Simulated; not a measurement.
## SnTe, pressure series

Take SnTe in the rock salt structure (space group Fm-3m, No. 225; a = 6.409 Å) as the base.

Cell and atoms are relaxed at each pressure.

Level of theory: Kohn–Sham DFT with the PBE functional, run with PAW and 420 eV plane waves, no spin-orbit coupling.

Computed cases, in order: pressure −2 GPa; pressure −1 GPa; 0 GPa (base); pressure 0.9 GPa; pressure 15 GPa; pressure 22.5 GPa; pressure 30 GPa.

### Question
Between which two neighbouring cases does the band gap open or close?

### Answer
Between 0 GPa (base) (0.05 eV) and pressure 0.9 GPa (zero). The whole series: pressure −2 GPa: 0.20 eV; pressure −1 GPa: 0.12 eV; 0 GPa (base): 0.05 eV; pressure 0.9 GPa: zero; pressure 15 GPa: zero; pressure 22.5 GPa: zero; pressure 30 GPa: zero.

With Te present, leaving out spin-orbit coupling can change the band edges. Load acts through the strain it causes; cell and atoms are relaxed under it. Whether these cells are dynamically stable was not tested. Competing high-pressure phases were not computed. The final runs are not spin-polarised. The zero or small gap of SnTe can change with the level of theory.
